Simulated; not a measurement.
Consider a 64-atom cell of (Al,Ti)N started in the rock salt structure, site fractions Al 0.875, Ti 0.125, short-range order 0.00 among the nearest mixed sites (0 is random, a negative value favours unlike neighbours), space group Pm at the end. Its start:

```
CELL_PARAMETERS angstrom
      8.19663     0.00338     0.00000
      0.00338     8.20441     0.00000
      0.00000     0.00000     8.20730
ATOMIC_POSITIONS crystal
  Al 0.50096 0.99928 0.99971
  Al 0.74881 0.24698 0.00348
  Al 0.74864 0.99862 0.25000
  Al 0.99750 0.99714 0.00040
  Ti 0.24407 0.25060 0.99587
  Al 0.50056 0.50036 0.00036
  Al 0.74909 0.75095 0.00082
  Al 0.24941 0.99822 0.25000
  Al 0.50064 0.24985 0.25000
  Al 0.74924 0.50020 0.25000
  Al 0.50096 0.99928 0.50029
  Al 0.74881 0.24698 0.49652
  Al 0.74982 0.99937 0.75000
  Al 0.00000 0.50406 0.00398
  Al 0.25077 0.75088 0.00090
  Al 0.99499 0.24998 0.25000
  Al 0.25081 0.50285 0.25000
  Al 0.50022 0.75019 0.25000
  Al 0.99750 0.99714 0.49961
  Ti 0.24407 0.25060 0.50413
  Al 0.50056 0.50036 0.49964
  Al 0.74909 0.75095 0.49917
  Al 0.25223 0.99384 0.75000
  Al 0.50243 0.24774 0.75000
  Ti 0.75660 0.49452 0.75000
  Al 0.99924 0.75152 0.25000
  Al 0.00000 0.50406 0.49602
  Al 0.25077 0.75088 0.49910
  Ti 0.00432 0.25410 0.75000
  Al 0.25239 0.50859 0.75000
  Al 0.50183 0.75067 0.75000
  Al 0.00174 0.75125 0.75000
  N  0.74730 0.24829 0.25000
  N  0.00037 0.50130 0.25000
  N  0.98799 0.25022 0.48983
  N  0.24871 0.25010 0.25000
  N  0.49839 0.49992 0.25000
  N  0.74956 0.75182 0.25000
  N  0.00004 0.99889 0.25000
  N  0.50752 0.24942 0.49906
  N  0.74993 0.50089 0.49095
  N  0.99872 0.75004 0.49928
  N  0.74128 0.23848 0.75000
  N  0.01263 0.51228 0.75000
  N  0.98799 0.25022 0.01017
  N  0.25057 0.74999 0.25000
  N  0.49825 0.99964 0.25000
  N  0.25042 0.51025 0.49927
  N  0.50225 0.74952 0.49973
  N  0.75014 0.99855 0.49901
  N  0.26379 0.24856 0.75000
  N  0.49433 0.50068 0.75000
  N  0.75001 0.75677 0.75000
  N  0.00106 0.99169 0.75000
  N  0.50752 0.24942 0.00094
  N  0.74993 0.50089 0.00905
  N  0.99872 0.75004 0.00071
  N  0.24969 0.99071 0.49952
  N  0.25282 0.75201 0.75000
  N  0.49955 0.99837 0.75000
  N  0.25042 0.51025 0.00073
  N  0.50225 0.74952 0.00027
  N  0.75014 0.99855 0.00099
  N  0.24969 0.99071 0.00048
```

Level of theory: PBE (plane waves to 420 eV, PAW). No spin–orbit coupling; the runs are not spin-polarised. Its k-point mesh 3×3×3, Fermi–Dirac width 0.05 eV.

Task: Predict the alloy's volume and bond lengths.

Result: 
```
Quantity                                                                                                                                                                                                                            Result
--------------------------------------------------------  --------------------------------------------------------------------------------------------------------------------------------------------------------------------------------
volume per atom                                                                                                                                                                                                                    8.64 Å³
Al–N bonds (within 1.22 times the sum of covalent radii)                                                                                                                                     2.045 Å on average, from 1.955 to 2.130 (168)
N–Ti bonds (within 1.22 times the sum of covalent radii)                                                                                                                                      2.110 Å on average, from 1.983 to 2.188 (24)
check of the structure type                               still rock salt, with distorted octahedra: Al and Ti each have six N neighbours on average
```
